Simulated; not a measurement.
Step 3 of the relaxation of Sb on the Si site + 1 H in silicon, charge 0: positions (Å) and forces (eV/Å). The numbers are results of PBE, PAW (plane waves to 420 eV), not measurements. 2×2×2 shifted k-points, no spin polarisation. The relaxation began from host sites, with small random moves. Other starts of this defect can end lower.

```
65
Lattice="10.9400 0.0000 0.0000 0.0000 10.9400 0.0000 0.0000 0.0000 10.9400" Properties=species:S:1:pos:R:3:forces:R:3 pbc="T T T"
Sb     0.0175     0.0113    -0.0128   -0.0080   -0.0219    0.0242
Si    -0.0508     2.7587     2.7448   -0.1619    0.0283    0.0471
Si     1.5338     1.5444     1.5335    0.3551    0.3040    0.3457
Si     1.3605     4.0874     4.0916   -0.0303   -0.0158   -0.0126
Si     2.7415    -0.0417     2.7563    0.0557   -0.1555   -0.0018
Si     2.7583     2.7568    -0.0445    0.0251    0.0085   -0.1679
Si     4.0914     1.3608     4.0924   -0.0099   -0.0282   -0.0219
Si     4.0945     4.0947     1.3653   -0.0085   -0.0009   -0.0337
Si    -0.0018     0.0019     5.4652    0.0149    0.0096   -0.0133
Si     0.0262     2.7683     8.1756   -0.0691    0.0017   -0.0750
Si     1.3735     1.3582     6.8361    0.0134    0.0101   -0.0235
Si     1.3799     4.1151     9.5599   -0.0244    0.0138   -0.0090
Si     2.7617    -0.0082     8.1857   -0.0078    0.0330   -0.0438
Si     2.7335     2.7296     5.4623   -0.0253   -0.0165   -0.0007
Si     4.1081     1.3687     9.5583    0.0186   -0.0357   -0.0242
Si     4.0964     4.1001     6.8335   -0.0109   -0.0035   -0.0150
Si     0.0027     5.4642     0.0005    0.0018   -0.0257    0.0084
Si     0.0008     8.1905     2.7484    0.0217   -0.0880    0.0417
Si     1.3675     6.8302     1.3722   -0.0017   -0.0123    0.0032
Si     1.3651     9.5580     4.1100   -0.0308   -0.0213   -0.0047
Si     2.7323     5.4594     2.7385   -0.0078   -0.0050   -0.0222
Si     2.7722     8.1678     0.0167   -0.0483   -0.0228   -0.0298
Si     4.0993     6.8370     4.0985   -0.0053   -0.0072   -0.0222
Si     4.1032     9.5648     1.3763    0.0240   -0.0339   -0.0278
Si     0.0038     5.4630     5.4554    0.0207   -0.0070   -0.0149
Si    -0.0120     8.1735     8.1688    0.0175   -0.0336   -0.0302
Si     1.3649     6.8241     6.8179   -0.0074   -0.0275   -0.0185
Si     1.4673     9.4410     9.4696    0.0579   -0.0444   -0.1310
Si     2.7374     5.4804     8.1958    0.0093   -0.0041   -0.0265
Si     2.7340     8.1995     5.4714    0.0137   -0.0258   -0.0015
Si     4.1217     6.8267     9.5657    0.0161   -0.0283   -0.0054
Si     4.1153     9.5676     6.8229    0.0203   -0.0166   -0.0259
Si     5.4637    -0.0030     0.0014   -0.0174    0.0217    0.0067
Si     5.4612     2.7335     2.7350   -0.0004   -0.0099   -0.0137
Si     6.8301     1.3637     1.3705   -0.0074    0.0021   -0.0074
Si     6.8357     4.1018     4.0986   -0.0171   -0.0204   -0.0149
Si     8.1888     0.0119     2.7583   -0.0942   -0.0472   -0.0059
Si     8.1800     2.7456     0.0034   -0.0514    0.0839    0.0071
Si     9.5630     1.3752     4.1064   -0.0261   -0.0189    0.0231
Si     9.5502     4.1094     1.3633   -0.0120    0.0106   -0.0241
Si     5.4647     0.0056     5.4606   -0.0135    0.0178   -0.0235
Si     5.4706     2.7379     8.1971   -0.0061   -0.0102   -0.0140
Si     6.8215     1.3708     6.8227   -0.0210   -0.0031   -0.0307
Si     6.8276     4.1081     9.5704   -0.0243    0.0026   -0.0004
Si     8.1785     0.0066     8.1780   -0.0573   -0.0667   -0.0688
Si     8.1990     2.7358     5.4720   -0.0166    0.0138    0.0010
Si     9.4776     1.4742     9.4532   -0.1049    0.0216   -0.0737
Si     9.5724     4.1126     6.8241   -0.0035    0.0128   -0.0220
Si     5.4665     5.4625     0.0064   -0.0072   -0.0185    0.0149
Si     5.4732     8.2036     2.7338    0.0053   -0.0268    0.0149
Si     6.8260     6.8318     1.3636   -0.0233   -0.0256   -0.0184
Si     6.8314     9.5708     4.1104   -0.0194   -0.0113    0.0133
Si     8.1953     5.4764     2.7309   -0.0238    0.0030    0.0095
Si     8.1859     8.1748    -0.0176   -0.0939   -0.0222    0.0301
Si     9.5677     6.8297     4.1057    0.0045   -0.0091    0.0107
Si     9.4692     9.4788     1.4436   -0.0999   -0.1091    0.0807
Si     5.4660     5.4685     5.4667    0.0026   -0.0083    0.0018
Si     5.4759     8.2073     8.2005    0.0001   -0.0049    0.0070
Si     6.8369     6.8327     6.8366    0.0093    0.0025   -0.0046
Si     6.8379     9.5785     9.5737   -0.0200    0.0016   -0.0091
Si     8.2035     5.4642     8.2045    0.0069    0.0015   -0.0148
Si     8.2032     8.2018     5.4703    0.0032    0.0092   -0.0064
Si     9.5794     6.8261     9.5696   -0.0074   -0.0138   -0.0101
Si     9.5698     9.5807     6.8325   -0.0050   -0.0164   -0.0174
H      2.4337     2.4444     2.4562    0.5131    0.5103    0.4917
```

The cell's energy here lies 0.32 eV above the relaxed end, reached after 8 steps.
